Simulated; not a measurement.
ZnS (F-43m) under biaxial stress xx = yy (compression positive): band gap by PBEsol with spin-orbit coupling, rigid bands (plane waves, PAW). The unloaded cell, whose axes the loads refer to:

```
ZnS
1.0
    0.00000     2.67815     2.67815
    2.67815     0.00000     2.67815
    2.67815     2.67815     0.00000
Zn S
1 1
Direct
  0.00000   0.00000   0.00000
  0.25000   0.25000   0.25000
```

```
biaxial stress xx = yy (compression positive) (GPa)  volume per atom (Å³)  band gap (eV)
---------------------------------------------------  --------------------  -------------
-2                                                                  19.53          1.895
-1                                                                  19.37          1.986
0                                                                   19.21              ?
1                                                                   19.05          2.073
2                                                                   18.89          2.077
```

Q: Fit a straight line to band gap against the load over the rows given, and predict the row at 0 GPa.

A: The means are x̄ = 0.000 GPa and ȳ = 2.0078; Σ(x − x̄)(y − ȳ) = 0.4510 and Σ(x − x̄)² = 10.00, so the slope is 45.1 meV per GPa, and the rows given lie within 23 meV of the line. At 0 GPa the line gives 2.008 eV; the calculation gives 2.067 eV, 2.9 % from it.

 Stresses and pressures are the targets of the relaxation. The structure type is held at every load. Geometry: cell and atoms relaxed with PBEsol.
